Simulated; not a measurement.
B vacancy + N vacancy in zinc-blende BN

These are PBE, PAW (plane waves to 420 eV) values and carry that method's errors. The supercell holds 64 host sites (2×2×2 repeats of the unit cell), with a 2×2×2 shifted k-point sampling for the final energies. Sites at the start: the B site; N 1.57 Å away. Finite-size correction: monopole term and site-potential alignment. Dielectric constants: PBE linear response of the host. Host gap at this level: 4.46 eV. These values are not converged in cell size to better than tenths of an eV. PBE underestimates the host's gap, which shifts levels and can delocalise carriers. Spin–orbit coupling is left out. Each state is the lowest found from its start.

Formation energies E_f are given with the Fermi level at the valence-band maximum. Chemical conditions: B-rich (Δμ(B) = 0.00 eV, Δμ(N) = -2.35 eV; only phases computed here count, gases as isolated molecules at 0 K); N-rich (Δμ(B) = -2.35 eV, Δμ(N) = 0.00 eV; only phases computed here count, gases as isolated molecules at 0 K). Reference phases: B: alpha boron, N: N2 molecule in a box.

| charge | moment (μB) | largest move off a lattice site (Å) | image correction with alignment (eV) | E_f, B-rich (eV) | E_f, N-rich (eV) | above the lowest spin state (eV) |
|---|---|---|---|---|---|---|
| +1† | 1.0 | 0.33 | -0.36 | – | – | 0.00 |
| +1† | 1.0 | 0.33 | -0.36 | – | – | 0.00 |
| 0 | not spin-polarised | 0.32 | 0.00 | 7.74 | 7.74 | 0.00 |
| 0† | 2.0 | 0.18 | 0.00 | 7.80 | 7.80 | 0.06 |
| −1† | 1.0 | 0.17 | 0.94 | – | – | 0.00 |
| −1† | 1.0 | 0.17 | 0.94 | – | – | 0.00 |

† Not settled in this cell. The neutral state with 2 μB is therefore only roughly placed, and its 0.06 eV doesn't settle the order of the two neutral spin states. For the charged states no formation energy or level is given: charge +1: a level filled in part, a large or scattered potential alignment; charge −1: a level filled in part, a large or scattered potential alignment.

Starting moments that weren't kept: charge +1 began with 3 μB and ended with 1.0; charge −1 began with 3 μB and ended with 1.0.

Flagged in the runs: a strain field that reaches the edge of the cell.

All states together cost very roughly 40 core-minutes.
